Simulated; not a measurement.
Results of revPBE (PAW) for SiF4 (I-43m, No. 217, 5 atoms in the cell). The cell is close to zero pressure under revPBE without dispersion, which barely binds the molecules to each other, so it is much larger than that of the real crystal.

Input:

Input:
```yaml
crystal:
  lattice:
    - [-3.2136988492, 3.2136988492, 3.2136988492]
    - [3.2136988492, -3.2136988492, 3.2136988492]
    - [3.2136988492, 3.2136988492, -3.2136988492]
  atoms:
    - { symbol: Si, position: [0.0, 0.0, 0.0] }
    - { symbol: F, position: [0.7155308009, 0.7155308009, 0.7155308009] }
    - { symbol: F, position: [0.0, 0.0, 0.2844691991] }
    - { symbol: F, position: [0.0, 0.2844691991, 0.0] }
    - { symbol: F, position: [0.2844691991, 0.0, 0.0] }
basis:
  ecutwfc: 520
  ecutrho_ratio: 4
  xc_grid: 2
kpoints:
  mp_grid: { grid: [10, 10, 10] }
  band_path:
    path:
      - [0.0, 0.0, 0.0]
      - [0.055556, -0.055556, 0.055556]
      - [0.111111, -0.111111, 0.111111]
      - [0.166667, -0.166667, 0.166667]
      - [0.222222, -0.222222, 0.222222]
      - [0.277778, -0.277778, 0.277778]
      - [0.333333, -0.333333, 0.333333]
      - [0.388889, -0.388889, 0.388889]
      - [0.444444, -0.444444, 0.444444]
      - [0.5, -0.5, 0.5]
      - [0.416667, -0.416667, 0.5]
      - [0.333333, -0.333333, 0.5]
      - [0.25, -0.25, 0.5]
      - [0.166667, -0.166667, 0.5]
      - [0.083333, -0.083333, 0.5]
      - [0.0, 0.0, 0.5]
      - [0.0, 0.0, 0.416667]
      - [0.0, 0.0, 0.333333]
      - [0.0, 0.0, 0.25]
      - [0.0, 0.0, 0.166667]
      - [0.0, 0.0, 0.083333]
      - [0.03125, 0.03125, 0.03125]
      - [0.0625, 0.0625, 0.0625]
      - [0.09375, 0.09375, 0.09375]
      - [0.125, 0.125, 0.125]
      - [0.15625, 0.15625, 0.15625]
      - [0.1875, 0.1875, 0.1875]
      - [0.21875, 0.21875, 0.21875]
      - [0.25, 0.25, 0.25]
      - [0.28125, 0.15625, 0.28125]
      - [0.3125, 0.0625, 0.3125]
      - [0.34375, -0.03125, 0.34375]
      - [0.375, -0.125, 0.375]
      - [0.40625, -0.21875, 0.40625]
      - [0.4375, -0.3125, 0.4375]
      - [0.46875, -0.40625, 0.46875]
      - [0.1875, 0.1875, 0.3125]
      - [0.125, 0.125, 0.375]
      - [0.0625, 0.0625, 0.4375]
    npoints: 1
hamiltonian:
  xc: revpbe
  dispersion: none
  pseudopotentials: { kind: paw }
scf:
  occupations: { method: fermi_dirac, width: 0.01 }
  convergence: { dr2_threshold: 0.0000000005 }
output:
  forces: true
  stress: true
  eigenvalues: true
  write_bands: true
```

Excerpt of the program's output:

```
Crystal: 5 atoms, lattice volume = 132.763 Å³
Basis set: ecut = 520 eV, 3559 PW (Γ), exchange–correlation on 90×90×90 points (8 copies of the dense FFT grid, shifted against one another)
Bands: 21, of which v1, the nominal top of the filled ones, is band 16 counted from 1 (15 counted from 0)
Symmetry: 24 space group operations
Space group: I-43m (ITA 217), of the structure as read, at distance tolerance 5.1e-5 Å
k-points: 47 of 1000 (time reversal used)
Functional: x = revpbe(κ = 1.245, μ = 0.2195149727645171), c = pbe(β = 0.06672455060314922)
SCF iter   1: F=—  HF=-3882.483820 eV  |F-HF|=—  |Δ(HF+E_count)|=         —  Δρ=2.76e-3  dr2=1.36e-2
SCF iter   2: F=—  HF=-3882.483070 eV  |F-HF|=—  |Δ(HF+E_count)|=   7.50e-4  Δρ=1.50e-3  dr2=1.01e-3
  ...
SCF iter   6: F=—  HF=-3882.482685 eV  |F-HF|=—  |Δ(HF+E_count)|=   5.95e-5  Δρ=1.81e-6  dr2=2.09e-9
SCF iter   7: F=-3882.482685 eV  HF=-3882.482685 eV  |F-HF|=1.02e-10  |Δ(HF+E_count)|=   4.83e-9  Δρ=2.99e-7  dr2=1.50e-10
SCF 1 converged in 7 iterations: F = -3882.482685 eV  dr2 = 1.50e-10
SCF converged after 7 iterations
Free energy (F): -3882.482685 eV
Internal energy: -3882.482685 eV  (E = F + TS)
E sigma→0 (E₀):  -3882.482685 eV
Fermi energy:    -2.088307 eV
--- Forces (eV/Å), atoms counted from 1 ---
  atom   1  Si    -0.00000000    -0.00000000    -0.00000000
  atom   2  F     -0.00086367    -0.00086367    -0.00086367
  atom   3  F      0.00086367     0.00086367    -0.00086367
  atom   4  F      0.00086367    -0.00086367     0.00086367
  atom   5  F     -0.00086367     0.00086367     0.00086367
--- Stress (GPa, compression-positive) ---
        0.007715      -0.000000       0.000000
        0.000000       0.007715       0.000000
        0.000000       0.000000       0.007715
  P = ⅓ Tr σ = 0.0077 GPa (0.077 kbar)
```

The PAW data were made under PBE.

The result took very roughly 8 core-seconds.
